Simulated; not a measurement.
## Metal contacts to MgO-rs

Periodic stacks without vacuum, cut from bulk faces, the film strained to the host (given as the mean of two in-plane directions, which differ in contact 3, with -3.0 and +2.4 %, and contact 9, with +0.7 and +4.3 %), the lowest start of each (left out: tilted potentials, unlike interfaces, a Fermi level in a band); PBE edges.

All values below come from PBE (plane waves to 420 eV, PAW). Spin–orbit coupling is left out; the runs are not spin-polarised; PBE gaps are too small against experiment.

```tsv
contact	faces of host and metal	mean film strain (%)	spacing (Å)	hole barrier (eV)	electron barrier (eV)
(1) cubic SrVO3 (1 1 1) on rock-salt MgO (1 1 1)	Mg/Mg, V/V	-4.5	2.46	3.64	0.82
(2) hcp Ti (0 0 1) on rock-salt MgO (1 1 1)	O/O, Ti/Ti	+2.4	1.39	3.88	0.58
(3) hcp Ti (1 0 0) on rock-salt MgO (0 0 1)	MgO/MgO, Ti/Ti	-0.3	1.95	3.29	1.17
(4) hcp Ti (0 0 1) on rock-salt MgO (1 1 1)	Mg/Mg, Ti/Ti	+2.4	2.54	3.64	0.82
(5) rock-salt NbC (0 0 1) on rock-salt MgO (0 0 1)	MgO/MgO, CNb/CNb	-5.2	2.29	3.17	1.30
(6) bcc V (0 0 1) on rock-salt MgO (0 0 1)	MgO/MgO, V/V	+0.4	2.06	3.65	0.81
(7) rock-salt MoN (0 0 1) on rock-salt MgO (0 0 1)	MgO/MgO, MoN/MoN	-1.9	?	?	?
(8) bcc Nb (1 1 0) on rock-salt MgO (1 1 0)	MgO/MgO, Nb/Nb	+4.9	1.96	?	?
(9) tetragonal indium (1 0 1) on rock-salt MgO (1 1 1)	O/O, In/In	+2.5	1.40	1.62	2.84
```

### Question
What belongs in the gaps?

### Answer

- (7) rock-salt MoN (0 0 1) on rock-salt MgO (0 0 1), spacing (Å): 2.11
- (7) rock-salt MoN (0 0 1) on rock-salt MgO (0 0 1), hole barrier (eV): 3.78
- (7) rock-salt MoN (0 0 1) on rock-salt MgO (0 0 1), electron barrier (eV): 0.68
- (8) bcc Nb (1 1 0) on rock-salt MgO (1 1 0), hole barrier (eV): 3.35
- (8) bcc Nb (1 1 0) on rock-salt MgO (1 1 0), electron barrier (eV): 1.11
